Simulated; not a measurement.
A periodic model of amorphous Si₃₀N₄₀Ru:

```xyz
71
Lattice="9.0046 -0.0221 -0.2437 -0.0221 9.3553 0.1940 -0.2437 0.1940 9.5152" Properties=species:S:1:pos:R:3 pbc="T T T"
Si     3.3255     7.1112     4.3879
Si     3.4840     4.0511     4.5340
Si     8.6219     5.4092     3.3454
Si     2.1832     8.0635     1.9453
Si     4.9158     8.7782     2.0842
Si     0.5037     3.1215     9.4836
Si     0.0510     0.4889     6.3943
Si     0.0641     5.7217     0.8768
Si     8.0815     2.5737     4.7424
Si     4.8782     6.9583     9.1331
Si     2.0907     5.9041     9.1323
Si     7.2968     8.8383     8.5597
Si     2.6482     7.0893     6.8161
Si     6.8945     4.8032     8.4442
Si     6.0909     3.3180     3.4187
Si     6.7709     0.1546     4.2708
Si     3.2577     0.9039    -0.0476
Si     7.1543     2.5215     7.5337
Si     7.1218     7.6816     1.7624
Si     6.4689     4.8729     5.4996
Si     2.3924     5.2143     2.1731
Si     1.9758     2.1298     4.9151
Si     8.5973     6.7804     7.0799
Si     4.9177     3.9373     0.5391
Si     1.1731     2.8591     2.7557
Si     5.6715     7.4602     6.2868
Si     5.1693     0.3027     7.1980
Si     0.5048     0.2604     1.3235
Si     2.5873     2.0671     7.2064
Si     0.5591     8.0697     4.4974
N      7.8955     6.2605     8.6358
N      0.4748     2.2798     4.1628
N      0.8200     4.7396     9.5438
N      1.9902     9.1842     0.6843
N      0.0260     6.5237     4.7161
N      6.9963     6.4297     6.0869
N      3.2938     7.0251     8.4833
N      1.6787     1.0072     6.1678
N      8.3119     2.0430     6.3655
N      2.8078     2.7664     3.4757
N      3.4430     4.7834     0.8796
N      5.4331     5.3510     9.0823
N      0.7877     4.5230     2.5847
N      1.9132     2.3709     8.7455
N      5.5555     7.5247     1.0560
N      2.1293     7.9347     5.3461
N      5.1713     4.2591     4.5360
N      8.0559     8.7582     0.6829
N      5.8561     3.4301     1.8360
N      4.1918     6.7008     5.8781
N      4.5200     0.8588     1.0801
N      6.5258     3.9947     6.9314
N      6.6745     1.8535     4.0870
N      8.5657     8.5551     7.4415
N      2.8417     3.2577     5.9671
N      6.3949     8.6323     3.0494
N      7.9466     6.1610     1.9059
N      3.5935     8.0118     2.9157
N      2.9608     5.5328     3.7681
N      7.6077     4.2162     4.2408
N      3.7397     0.9333     7.8054
N      0.8867     8.6761     2.9112
N      6.4884     1.0237     8.0287
N      7.7401     3.2817     8.9795
N      5.6040     9.1283     5.7521
N      0.6266     1.9706     1.4304
N      1.2561     6.2860     7.4703
N      5.7231     8.0227     7.9898
N      8.4028     9.1774     4.8893
N      1.6770     6.5608     1.1980
Ru     6.1581     2.0229     0.3047
```

All values below come from PBE, scalar-relativistic without spin-orbit coupling (plane waves to 420 eV, PAW).

Preparation: random packing, a CHGNet melt and quench, and a DFT relaxation. N atoms were pushed apart under 1.9 Å during the dynamics, to hinder bonds among them. The hot cell started wider than the set density and was brought back towards it in steps. It is the lowest in DFT energy of 2 quenches. It is a model cell: composition and starting density were chosen by hand, and all elements were melted together. No dispersion term was used. Its density started from a set value of 3.12 and ended at 3.12 g/cm³. Cooling (nominally 380 K/ps over its main leg) ran many orders faster than in experiment, which tends to leave more defects and strain. Values belong to this one cell and scatter from quench to quench. The volume was held where the preparation left it and the shape relaxed, at a PBE pressure of 6.7 GPa. Stress components on the final sampling reach 6.7 GPa.

Cut-offs for bonds: Si-Si 2.60 Å, Si-N 2.30 Å, Si-Ru 2.83 Å, N-N 1.70 Å, N-Ru 2.39 Å, Ru-Ru 3.21 Å. Two cations that share two anions don't count as bonded, nor two that share one unless they lie closer than Si-Si 2.38 Å, Si-Ru 2.75 Å, Ru-Ru 3.12 Å.

Task: Give the coordination numbers, mean bond lengths and angles.

Result: 
Mean coordination of Si by anions: 4.03 (1 with 3, 27 with 4, 2 with 5); 1 close contacts or bonds to cations besides
Mean coordination of N: 3.12 (1 with 2, 33 with 3, 6 with 4)
Mean coordination of Ru by anions: 4.00 (1 with 4); 1 close contacts or bonds to cations besides
Mean Si-N bond: 1.754 Å (spread 0.071 Å, 121 counted)
Mean N-Ru bond: 2.189 Å (spread 0.066 Å, 4 counted)
Bond angle at Si: mean 109.0°, spread 16.8°
Bond angle at N: mean 114.3°, spread 18.5°
Bond angle at Ru (its bond to Si included): mean 106.6°, spread 38.7°

Task: Which atoms depart from the most common coordination of their element, if bonds between cations are counted too?

Result: Si8 has 5 (N57 1.76 Å, N33 1.76 Å, N31 1.81 Å, N70 1.85 Å, N43 2.21 Å); Si11 has 5 (N37 1.77 Å, N33 1.77 Å, N67 1.90 Å, N70 1.91 Å, N41 1.92 Å); N35 has 2 (Si3 1.62 Å, Si30 1.65 Å); N43 has 4 (Si25 1.72 Å, Si3 1.79 Å, Si21 1.80 Å, Si8 2.21 Å); N60 has 4 (Si9 1.78 Å, Si3 1.80 Å, Si20 1.82 Å, Si15 1.95 Å); N63 has 4 (Si18 1.71 Å, Si27 1.72 Å, Si12 1.78 Å, Ru71 2.23 Å); N64 has 4 (Si18 1.74 Å, Si6 1.80 Å, Si14 1.82 Å, Ru71 2.27 Å); N68 has 4 (Si10 1.78 Å, Si26 1.79 Å, Si27 1.83 Å, Si12 1.86 Å); N70 has 4 (Si4 1.75 Å, Si21 1.81 Å, Si8 1.85 Å, Si11 1.91 Å).

Task: List the pairs of like atoms that count as bonded by the rules above.

Result: There are none by these rules.
